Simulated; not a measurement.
A structure of cubic SrTiO3 (0 0 1) on silicon (0 0 1) (film strained to the substrate, started from cuts of the bulks and a machine-learned relaxation; slabs Si12 and Sr3Ti3O9, which can lie off the formulas) off equilibrium:

```
CELL_PARAMETERS angstrom
      3.86787     0.00000     0.05218
      0.00000     3.86787    -0.00210
      0.72449    -0.33952    30.43329
ATOMIC_POSITIONS crystal
  Si 0.01925 0.99990 0.09984
  Si 0.53190 0.94943 0.05616
  Si 0.49310 0.51156 0.18921
  Si 0.00645 0.50545 0.14436
  Si 0.96535 0.02161 0.27841
  Si 0.47901 0.01613 0.23360
  Si 0.43709 0.53022 0.36808
  Si 0.95096 0.52611 0.32323
  Si 0.90876 0.03660 0.45773
  Si 0.42269 0.03402 0.41281
  Si 0.37732 0.51677 0.54728
  Si 0.89419 0.53828 0.50258
  Sr 0.30892 0.15359 0.69003
  Ti 0.83091 0.66541 0.62220
  O  0.33986 0.62102 0.60218
  O  0.83387 0.13280 0.62506
  O  0.81137 0.64069 0.68313
  Sr 0.26785 0.16095 0.82461
  Ti 0.78815 0.65598 0.75716
  O  0.29095 0.65441 0.75032
  O  0.79099 0.15350 0.75125
  O  0.77053 0.65925 0.81793
  Sr 0.22461 0.17548 0.95739
  Ti 0.74653 0.66759 0.89234
  O  0.25031 0.66549 0.88533
  O  0.74983 0.16520 0.88532
  O  0.73338 0.66843 0.95260
```

Computed with PBE (plane waves to 420 eV, PAW). Spin–orbit coupling is left out; the runs are not spin-polarised. Its k-point mesh 6×6×1, Fermi–Dirac width 0.05 eV.

Problem. What forces act on the atoms (eV/Å, in the order given), and what is the pressure?

Solution. 
| atom | Fx | Fy | Fz |
|---|---|---|---|
| Si1 | 0.003 | -0.069 | 0.097 |
| Si2 | -0.096 | 0.261 | -0.257 |
| Si3 | -0.001 | -0.039 | -0.128 |
| Si4 | -0.042 | -0.037 | 0.159 |
| Si5 | 0.004 | -0.004 | 0.015 |
| Si6 | -0.017 | 0.005 | 0.090 |
| Si7 | 0.004 | -0.016 | -0.051 |
| Si8 | -0.012 | 0.000 | 0.015 |
| Si9 | -0.030 | -0.137 | 0.030 |
| Si10 | 0.001 | 0.068 | 0.016 |
| Si11 | -0.074 | -0.388 | -0.912 |
| Si12 | -0.059 | 0.388 | 0.909 |
| Sr13 | 0.000 | 0.023 | 0.583 |
| Ti14 | 0.155 | -0.510 | 1.082 |
| O15 | 0.023 | 0.066 | -0.110 |
| O16 | -0.015 | 0.371 | -0.565 |
| O17 | 0.005 | 0.101 | -0.847 |
| Sr18 | -0.004 | 0.000 | 0.090 |
| Ti19 | 0.001 | -0.012 | 0.763 |
| O20 | 0.002 | -0.008 | -0.308 |
| O21 | 0.001 | 0.020 | -0.204 |
| O22 | 0.015 | 0.001 | -0.562 |
| Sr23 | 0.025 | -0.005 | 0.194 |
| Ti24 | 0.003 | -0.011 | 0.355 |
| O25 | 0.003 | 0.001 | 0.054 |
| O26 | -0.004 | 0.000 | 0.051 |
| O27 | 0.108 | -0.070 | -0.564 |

Pressure: 0.00 GPa.
